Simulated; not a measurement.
Consider BeS in the zinc blende structure (space group F-43m, No. 216; a = 4.876 Å).

The change: a negative pressure, −1 GPa.

Levels (PAW): PBE (420 eV, no SOC); r2SCAN (500 eV, no spin-orbit coupling).

The geometry is relaxed with PBE.

PBE gap character: indirect, Γ → X
PBE smallest direct gap: 5.59 eV
PBE lowest conduction level above the VBM at special points: X 3.17 eV; K 4.39 eV; U 4.39 eV; L 5.37 eV
PBE hole mass: 0.33, 0.58, 0.58 mₑ (at Γ)

**Question.** What does r2SCAN give at this geometry for the gap character, smallest direct gap, lowest conduction level above the VBM at special points and hole mass?

**Answer.** The gap character remains indirect, Γ → X; the smallest direct gap grows by 0.63 eV (5.59 eV → 6.22 eV); the lowest conduction level above the VBM at special points changes from X 3.17 eV; K 4.39 eV; U 4.39 eV; L 5.37 eV to X 3.62 eV; K 4.87 eV; U 4.87 eV; L 5.98 eV; the hole mass (degenerate bands, along [100]) changes from 0.33, 0.58, 0.58 mₑ (at Γ) to 0.34, 0.58, 0.58 mₑ (at Γ).

Single points use the geometry relaxed with PBE. Their cutoffs differ, which shifts pressures a little. Load acts through the strain it causes; cell and atoms are relaxed under it. Effective masses come from finite differences of ±0.01 Å⁻¹. Stability against distortions was not tested.
